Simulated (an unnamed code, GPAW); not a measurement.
A GPAW input for a self-consistent single point of AlCr2C (P6_3/mmc, 8 atoms in the cell) (DFT PBE, plane waves, GPAW PAW datasets PBE (gpaw-data 1.0.1)):

```python
from ase import Atoms
from ase.units import GPa
from gpaw import GPAW

atoms = Atoms(['Al', 'Al', 'Cr', 'Cr', 'Cr', 'Cr', 'C', 'C'],
              cell=[[2.825100, 0.000000, 0.000000],
                    [-1.412550, 2.446608, 0.000000],
                    [0.000000, 0.000000, 12.601370]],
              scaled_positions=[[0.666667, 0.333333, 0.250000],
                                [0.333333, 0.666667, 0.750000],
                                [0.333333, 0.666667, 0.414940],
                                [0.666667, 0.333333, 0.585060],
                                [0.666667, 0.333333, 0.914940],
                                [0.333333, 0.666667, 0.085060],
                                [0.000000, 0.000000, 0.500000],
                                [0.000000, 0.000000, 0.000000]],
              pbc=True)

calc = GPAW(mode={'name': 'pw', 'ecut': 950},
            xc='PBE',
            kpts={'size': (9, 9, 2), 'gamma': True},
            occupations={'name': 'fermi-dirac', 'width': 0.136},
            nbands=-16,
            convergence={'density': 1e-05, 'energy': 1e-05},
            symmetry={'symmorphic': False, 'tolerance': 0.0005},
            maxiter=100)

atoms.calc = calc

energy = atoms.get_potential_energy()
print('Energy (eV):', round(energy, 6))
forces = atoms.get_forces()
print('Forces (eV/Ang):')
print(forces.round(5))
stress = atoms.get_stress()
print('Stress (GPa, Voigt):', (stress / GPa).round(4))
```

Give the unnamed-code input for the same structure, mesh, smearing and functional.

One input that does it (others would too):

Unnamed-code input:
```yaml
crystal:
  lattice:
    - [2.825100, 0.000000, 0.000000]
    - [-1.412550, 2.446608, 0.000000]
    - [0.000000, 0.000000, 12.601370]
  atoms:
    - { symbol: Al, position_ang: [1.412551, 0.815535, 3.150342] }
    - { symbol: Al, position_ang: [-0.000001, 1.631073, 9.451027] }
    - { symbol: Cr, position_ang: [-0.000001, 1.631073, 5.228812] }
    - { symbol: Cr, position_ang: [1.412551, 0.815535, 7.372558] }
    - { symbol: Cr, position_ang: [1.412551, 0.815535, 11.529497] }
    - { symbol: Cr, position_ang: [-0.000001, 1.631073, 1.071873] }
    - { symbol: C, position_ang: [0.000000, 0.000000, 6.300685] }
    - { symbol: C, position_ang: [0.000000, 0.000000, 0.000000] }
basis:
  ecutwfc: 420.0
kpoints:
  mp_grid: { grid: [9, 9, 2] }
hamiltonian:
  xc: pbe
  pseudopotentials: { paw: { folder: ./paw }, kind: paw }
scf:
  occupations: { method: fermi_dirac, width: 0.136 }
output:
  forces: true
  eigenvalues: true
  stress: true
```

Basis, cutoffs, solver keys and any potentials are the target program's own. This input uses DFT, PBE, plane waves, PAW files.

The starting cell comes from a database of computed structures (which also holds hypothetical and non-ambient phases and stackings), without a prior relaxation at this level.
